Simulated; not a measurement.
# Element substitutions in NiO

The reference is NiO in the rock salt structure (space group Fm-3m, No. 225; a = 4.1172 Å; ferromagnetic).

Each row replaces one element on all its sites; cell and atoms are relaxed.

The values are results of PBEsol (plane waves to 420 eV, PAW, no SOC), earlier PAW set, not measurements.

```json
[
 {"variant": "base", "largest site moment": "1.04 μB", "shortest interatomic distance": "2.059 Å"},
 {"variant": "Ni → Fe", "largest site moment": "[?]", "shortest interatomic distance": "[?]"},
 {"variant": "O → C", "largest site moment": "0.00 μB", "shortest interatomic distance": "2.010 Å"},
 {"variant": "Ni → H", "largest site moment": "0.89 μB", "shortest interatomic distance": "1.714 Å"}
]
```

Problem. Complete the table.

Solution. 
- Ni → Fe, largest site moment: 3.42 μB
- Ni → Fe, shortest interatomic distance: 2.123 Å

Stability against distortions was not tested. As relaxed here, NiC and HO are hypothetical phases, not in the database extracts checked. Starting moments died away, wholly or in part, for O → C; another magnetic solution may exist. No Hubbard U is applied and the magnetic state is the run's own (FeO ferromagnetic; NiO ferromagnetic); other magnetic orders, which need larger cells, were not tried and can change the gap. Spin-polarised in the final run: FeO, base and HO; the other runs are not. In its common phase, real FeO is an antiferromagnetic insulator at low temperature. In its common phase, real NiO is an antiferromagnetic insulator at low temperature.

The program is a first-principles code.
